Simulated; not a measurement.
**Response to strain in AlN**

Base system: AlN in the wurtzite structure (space group P6_3mc, No. 186).

```
AlN
1.0
    3.08878     0.00000     0.00000
   -1.54439     2.67496     0.00000
    0.00000     0.00000     4.94326
Al N
2 2
Direct
  0.33333   0.66667   0.00000
  0.66667   0.33333   0.50000
  0.33333   0.66667   0.38200
  0.66667   0.33333   0.88200
```

Strains are applied to the cell and any free atomic positions relax.

Method: DFT with LDA, PAW potentials and a 420 eV plane-wave cutoff, spin-orbit coupling left out.

Candidates:
(a) isotropic strain −2.40 %
(b) isotropic strain −3.00 %
(c) isotropic strain −1.80 %
(d) isotropic strain −1.20 %

Notes on the quantities. energy relative to the base: free energy F.

### Question
Order them by energy relative to the base, lowest first.

### Answer
(d) isotropic strain −1.20 % (+9.0 meV/atom), (c) isotropic strain −1.80 % (+21 meV/atom), (a) isotropic strain −2.40 % (+37 meV/atom), (b) isotropic strain −3.00 % (+59 meV/atom)

Whether these cells are dynamically stable was not tested.
